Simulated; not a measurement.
Band offset of CaS/LiBr (001) on BaO by the potential line-up, from a (001) superlattice of 6 layers of CaS and 6 of LiBr (both in the rock salt type), in-plane lattice that of BaO; the cell holds Ca6S6Li6Br6. Offsets are the edge of LiBr less that of CaS.

Methods: PBE (plane waves to 420 eV, PAW); HSE06 (plane waves to 420 eV, PAW). Geometries and values that name no level are of the first. Scalar-relativistic, without spin–orbit coupling; PBE gaps are too small against experiment. Its k-point mesh 6×6×1, Fermi–Dirac width 0.01 eV. HSE06 ran on meshes of its own (5×5×4); its edges and gaps are taken over the mesh and over extra points off it, mostly where PBE has its edges.

```
quantity (eV)                                          CaS    LiBr
---------------------------------------------------  -----  ------
valence edge over the bulk's mean potential (HSE06)  2.317  -0.203
conduction edge over the same (HSE06)                5.643   5.849
```

In the superlattice the mean electrostatic potential energy in LiBr lies +1.525 eV against that in CaS (PBE).

Q: Work out the offsets and the type of alignment.

A: Valence: -0.203 − (2.317) + (+1.525) = -1.00 eV. Conduction: 5.849 − (5.643) + (+1.525) = +1.73 eV. The junction is type I (straddling).
